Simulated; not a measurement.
## Energy of WGe (space group No. 225) less that of WGe (space group No. 187), by level of theory

Both crystals are hypothetical: WGe set in the rocksalt structure (No. 225) and in the tungsten carbide structure (No. 187). No measured value is used here.

```csv
level (code),value (meV/atom)
r²SCAN,683
HSE06,794
PBE0,827
```

Density-functional levels without +SOC have no spin–orbit coupling. HSE06, PBE0: exact exchange on metals is sensitive to the k mesh and can open a false gap. HSE06, PBE0: the run warned that the count of filled bands differs between k points. Values are at the r²SCAN cell; r²SCAN at the level's own relaxed cell. The program's density-functional and Hartree–Fock values are scalar-relativistic unless marked +SOC, with PAW data made under PBE.

The program is a first-principles code.
